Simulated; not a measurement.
A set of related cells and their work function (top / bottom face where they differ).

Cell A: a slab of W (bcc, Im-3m) cut along (110), 9 atoms, oblique cell of 3.18 × 2.76 Å (7.2 Å²), symmetry Cmmm within 0.02 Å, 17.9 Å thick under 16 Å of vacuum, in-plane vectors held at the crystal's; planes from bottom to top: W × 9; all atoms within 0.5 Å of the crystal's sites, in a cell too small to show a reconstruction; spin state with PBE: run without spin, k-point mesh 18×20×1.
```xyz
9
Lattice="3.1838 0.0000 0.0000 1.5919 2.2513 0.0000 0.0000 0.0000 34.0105" Properties=species:S:1:pos:R:3 pbc="T T T"
W      0.0000     0.0000     8.0750
W      1.5919     0.0000    10.2441
W      0.0000     0.0000    12.5044
W      1.5919     0.0000    14.7544
W      0.0000     0.0000    17.0052
W      1.5919     0.0000    19.2561
W      0.0000     0.0000    21.5061
W      1.5919     0.0000    23.7664
W      0.0000     0.0000    25.9355
```

Cell B: a slab of W (bcc, Im-3m) cut along (100), 11 atoms, square cell of 3.18 Å (10.1 Å²), symmetry P4/mmm within 0.02 Å, 15.6 Å thick under 16 Å of vacuum, in-plane vectors held at the crystal's; planes from bottom to top: W × 11; all atoms within 0.5 Å of the crystal's sites, in a cell too small to show a reconstruction; spin state with PBE: run without spin, k-point mesh 15×15×1.
```xyz
11
Lattice="3.1838 0.0000 0.0000 0.0000 3.1838 0.0000 0.0000 0.0000 31.9192" Properties=species:S:1:pos:R:3 pbc="T T T"
W      0.0000     0.0000     8.1620
W      1.5919     1.5919     9.5659
W      0.0000     0.0000    11.2022
W      1.5919     1.5919    12.7727
W      0.0000     0.0000    14.3716
W      1.5919     1.5919    15.9596
W      0.0000     0.0000    17.5476
W      1.5919     1.5919    19.1464
W      0.0000     0.0000    20.7170
W      1.5919     1.5919    22.3533
W      0.0000     0.0000    23.7571
```

Cell C: a slab of W (bcc, Im-3m) cut along (111), 16 atoms, hexagonal cell of 4.50 Å (17.6 Å²), symmetry P-3m1 within 0.02 Å, 13.2 Å thick under 17 Å of vacuum, in-plane vectors held at the crystal's; planes from bottom to top: W × 16; all atoms within 0.5 Å of the crystal's sites, in a cell too small to show a reconstruction; spin state with PBE: run without spin, k-point mesh 12×12×1.
```
CELL_PARAMETERS angstrom
      4.50262     0.00000     0.00000
      2.25131     3.89939     0.00000
      0.00000     0.00000    29.78641
ATOMIC_POSITIONS crystal
  W  0.00000 0.00000 0.27797
  W  0.33333 0.33333 0.30201
  W  0.66667 0.66667 0.32550
  W  0.00000 0.00000 0.36189
  W  0.33333 0.33333 0.39114
  W  0.66667 0.66667 0.42300
  W  0.00000 0.00000 0.45401
  W  0.33333 0.33333 0.48510
  W  0.66667 0.66667 0.51490
  W  0.00000 0.00000 0.54599
  W  0.33333 0.33333 0.57700
  W  0.66667 0.66667 0.60886
  W  0.00000 0.00000 0.63811
  W  0.33333 0.33333 0.67450
  W  0.66667 0.66667 0.69799
  W  0.00000 0.00000 0.72203
```

All numbers come from an electronic-structure code, plane waves with PAW, its PAW set soft_1, cutoff 420 eV, 500 eV for r2SCAN. The structures are at rest with PBE, within the held lattices; other levels are single points on them. Neutral cells; Fermi-Dirac smearing of at most 0.10 eV in the solids, energies taken to zero width. The lattices are those relaxed with PBE, so at other levels the solids can be strained, which adds to the spread. Cells are local rest points, mostly with their start's symmetry. The runs are scalar-relativistic, without spin-orbit coupling. Values are for these cell sizes. A dispersion term ran beside these levels; it doesn't touch the electrons. Vacuum level less Fermi level; the slabs are metallic.

### Question
What does r2SCAN give for the work function (top / bottom face where they differ) of each cell (eV)?

### Answer
```json
[
 {"cell": "A", "r2SCAN": "4.86"},
 {"cell": "B", "r2SCAN": "4.06"},
 {"cell": "C", "r2SCAN": "4.22"}
]
```

With r2SCAN the top face's value is lowest for B and highest for A.

### Question
Does the picture change with the functional?

### Answer
```csv
system,PBE
A,4.79
B,4.10
C,4.17
```

With PBE the top face's value is lowest for B and highest for A.
